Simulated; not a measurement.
**CsSnBr3: pressure series**

The parent structure is CsSnBr₃ in the cubic perovskite structure (space group Pm-3m, No. 221; a = 5.896 Å).

Cell and atoms are relaxed at each pressure.

Method: PBE (PAW; 420 eV plane waves; spin-orbit coupling left out), earlier PAW set.

Notes on the quantities. enthalpy: H = E + PV relative to the base's energy.

```csv
variant,band gap,enthalpy,shortest interatomic distance
base,0.65 eV,–,2.948 Å
pressure −2 GPa,1.24 eV,-0.55 eV/atom,3.092 Å
pressure −1 GPa,0.92 eV,-0.26 eV/atom,3.007 Å
pressure 0.9 GPa,0.44 eV,+0.23 eV/atom,2.907 Å
pressure 2.1 GPa,0.17 eV,+0.51 eV/atom,2.862 Å
pressure 4.5 GPa,zero,+1.05 eV/atom,2.793 Å
pressure 9 GPa,zero,+1.98 eV/atom,2.704 Å
pressure 15 GPa,zero,+3.11 eV/atom,2.622 Å
pressure 22.5 GPa,zero,+4.40 eV/atom,2.547 Å
pressure 30 GPa,zero,+5.60 eV/atom,2.492 Å
```

A case with no gap was solved on a k-mesh chosen for an insulator, which is coarse for it. Load acts through the strain it causes; cell and atoms are relaxed under it. No phonon test of stability was made. Competing high-pressure phases were not computed. The final runs are not spin-polarised. Many cubic perovskites are stable only at high temperature; tilts and polar distortions were not tested. A zero or small gap of CsSnBr3 under pressure 2.1 GPa, CsSnBr3 under pressure 4.5 GPa, CsSnBr3 under pressure 9 GPa and CsSnBr3 under pressure 15 GPa can be the functional's error rather than a property of the material.
